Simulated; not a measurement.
Base system: HgSe in the zinc blende structure (space group F-43m, No. 216; a = 6.260 Å). Axes: x, y, z lie along the cube axes.

Method: PBE (plane waves to 420 eV, PAW, scalar-relativistic without spin-orbit coupling).

Strains are applied to the cell and any free atomic positions relax; under biaxial strain the out-of-plane vector relaxes too.

One change was made to it. Results:

| quantity | base | after |
|---|---|---|
| energy relative to the base (free energy F) | 0 meV/atom | +0.7 meV/atom |
| pressure (mean of the normal stresses, compression positive) | 0.0 GPa | 0.2 GPa |
| volume per atom | 30.66 Å³ | 30.48 Å³ |

Which change produced these results?
A) biaxial strain −1.50 %, plane normal [001], relaxed out of plane
B) biaxial strain +1.50 %, plane normal [001], relaxed out of plane
C) biaxial strain −1.00 %, plane normal [001], relaxed out of plane

C, biaxial strain −1.00 %, plane normal [001], relaxed out of plane. For comparison, the volume per atom in the other runs: biaxial strain −1.50 %, plane normal [001], relaxed out of plane gives 30.39 Å³; biaxial strain +1.50 %, plane normal [001], relaxed out of plane gives 30.90 Å³.

Stability against distortions was not tested. All final runs are without spin polarisation.

The program is an electronic-structure code.
